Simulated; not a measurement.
What uniaxial stress, 2 GPa tension along z does to SiSe2

The reference is SiSe₂ (space group Ibam, No. 72; a = 6.615 Å, b = 11.269 Å, c = 5.933 Å; made of chains). Axes: x, y, z lie along a, b, c of the conventional cell.

The change: uniaxial stress, 2 GPa tension along z; all other stress components relax to zero.

Level of theory: PBE, spin-orbit coupling left out. k-mesh 8×8×8 (Γ-centred); smearing 0.05 eV (Fermi–Dirac).

The space group is still Ibam (No. 72) and the shortest interatomic distance grows by 0.012 Å, from 2.302 Å to 2.314 Å. The energy grows by 6.5 meV/atom and the band gap increases by 0.05 eV (2.21 eV → 2.26 eV). The smallest direct gap rises by 0.02 eV (2.37 eV → 2.39 eV) and the width of the top valence band stays essentially unchanged (0.67 eV against 0.68 eV). The electron mass goes from 1.1 mₑ along a, 1.3 mₑ along b, 1.0 mₑ along c (off the special points) to 1.4 mₑ along y, 1.2 mₑ across (off the special points) and the strain response (xx, yy, zz) amounts to (+0.83, −0.73, +2.83) %. The secant Young's modulus along z amounts to 71 GPa and the mean lateral Poisson ratio is -0.02.

Final structure:

```yaml
crystal:
  lattice:
    - [-3.33493, 5.59367, 3.05033]
    - [3.33493, -5.59367, 3.05033]
    - [3.33493, 5.59367, -3.05033]
  atoms:
    - { symbol: Se, position: [0.39082, 0.31418, 0.70500] }
    - { symbol: Se, position: [0.89082, 0.18582, 0.07664] }
    - { symbol: Se, position: [0.10918, 0.81418, 0.92336] }
    - { symbol: Se, position: [0.60918, 0.68582, 0.29500] }
    - { symbol: Si, position: [0.25000, 0.25000, 0.00000] }
    - { symbol: Si, position: [0.75000, 0.75000, 0.00000] }
```

Masses are band curvatures over ±0.01 Å⁻¹ around the edge. Beyond what the load breaks, stability against distortions was not tested. No dispersion term is included, though the crystal is made of layers, chains or molecules, so its spacings can come out too wide.
